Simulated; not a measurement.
# Rock-salt LuN: properties by level of theory

| level (code) | lattice parameter a (Å) | cohesive energy (eV/atom) |
|---|---|---|
| LDA | 4.656 | 7.55 |
| PBE | (withheld) | 6.48 |
| PBEsol | 4.702 | (withheld) |

Q: What belongs in the gaps?

A: 
- PBE, lattice parameter a (Å): 4.762
- PBEsol, cohesive energy (eV/atom): 6.97

The program's density-functional and Hartree–Fock values are scalar-relativistic unless marked +SOC, with PAW data made under PBE.

Free atoms are spin-polarised, in the lowest state found; at levels without +SOC their spin–orbit coupling is left out.

The computed numbers hold no vibrational or temperature effects.
